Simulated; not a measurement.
Start from a 16-atom supercell of SiC (space group P6_3mc, No. 186; a = 3.078 Å, c = 10.077 Å) at its relaxed geometry.

Method: r2SCAN/PAW, spin-orbit coupling left out, earlier PAW set.

For the base:

| Quantity | Value |
|---|---|
| Distances from the defect site to its nearest host atoms | 1.883 Å (three C), 1.889 Å (one C) |
| Pressure | 0.0 GPa |

Modification: one Si atom is replaced by Re, atoms relaxed at fixed cell, starting from a slightly rattled geometry.

Tabulated Pauling electronegativity and covalent radius: Si 1.90, 1.11 Å; Re 1.90, 1.51 Å.

Problem. Predict the new largest displacement of a host atom from its site in the perfect cell, distances from the Re atom to its four nearest host atoms and pressure.

Solution. The largest displacement of a host atom from its site in the perfect cell is 0.15 Å; the distances to the four nearest C atoms increase to 1.972, 2.003, 2.003 and 2.009 Å; the pressure goes from zero to 8.5 GPa.

The magnetic state is the one reached from the starting moments; the real material's order can differ, and small cells can't hold many antiferromagnetic ones. In so small a cell the defect repeats every few ångströms: this is an ordered compound, not a dilute defect. The mesh was chosen for an insulator and is coarse for the gapless case. The defect cell is spin-polarised and ends with 0.8 μB, a fractional moment that hangs on the mesh and smearing.
